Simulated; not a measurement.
**WC, response to strain**

The parent structure is WC (space group P-6m2, No. 187; relaxed with 0.1 eV smearing).

```cif
data_CW
_chemical_formula_sum 'W1 C1'
_space_group_name_H-M_alt 'P-6m2'
_space_group_IT_number 187
_space_group_name_Hall 'P -6 2'
_cell_length_a 2.91268
_cell_length_b 2.91268
_cell_length_c 2.83536
_cell_angle_alpha 90.000
_cell_angle_beta 90.000
_cell_angle_gamma 120.000
loop_
_atom_site_label
_atom_site_type_symbol
_atom_site_symmetry_multiplicity
_atom_site_Wyckoff_symbol
_atom_site_fract_x
_atom_site_fract_y
_atom_site_fract_z
_atom_site_occupancy
W1 W 1 a 0.00000 0.00000 0.00000 1
C1 C 1 d 0.33333 0.66667 0.50000 1
```

Strains are applied to the cell and any free atomic positions relax.

The values are results of r2SCAN (PAW; 500 eV plane waves; spin-orbit coupling left out), not measurements.

Candidates:
(a) isotropic strain +0.50 %
(b) isotropic strain +3.00 %
(c) isotropic strain +2.50 %
(d) isotropic strain +2.00 %

Notes on the quantities. energy relative to the base: free energy F.

Q: Order them by energy relative to the base, highest first.

A: (b) isotropic strain +3.00 % (+97 meV/atom), (c) isotropic strain +2.50 % (+68 meV/atom), (d) isotropic strain +2.00 % (+44 meV/atom), (a) isotropic strain +0.50 % (+2.9 meV/atom)

No phonon test of stability was made. All final runs are without spin polarisation.
